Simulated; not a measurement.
# B: isotropic strain +4.48 %

The parent structure is B in a hypothetical prototype cell, not boron's stable icosahedral form (space group Cmce, No. 64; a = 2.9254 Å, b = 5.3063 Å, c = 3.2489 Å, relaxed at zero pressure).

The change: an isotropic linear strain of +4.48 %, atoms relaxed at fixed cell.

Method: PBEsol, PAW, cutoff 420 eV, scalar-relativistic without spin-orbit coupling. Γ-centred 13×13×10 mesh, Fermi–Dirac width 0.05 eV.

* **Volume per atom**: 7.19 Å³ (base 6.30 Å³)
* **Space group**: Cmce (No. 64) (base Cmce (No. 64))
* **Energy relative to the base (free energy F)**: +86 meV/atom
* **Pressure**: -28.1 GPa (base 0.0 GPa)
* **Band gap**: zero (base zero)
* **Largest internal atomic displacement**: 0.008 Å

Final structure:

```
B
1.0
    1.52821    -2.77203     0.00000
    1.52821     2.77203     0.00000
    0.00000     0.00000     3.39450
B
4
Direct
  0.34496   0.65504   0.59157
  0.65504   0.34496   0.40843
  0.84496   0.15504   0.90843
  0.15504   0.84496   0.09157
```

Cost of the whole job for the changed cell (relaxation, final SCF and bands): very roughly 12 core-seconds.

Relaxations keep the symmetry of their start, so a distortion to a lower symmetry or another phase is not found. The cell may lie outside the range where this phase exists.
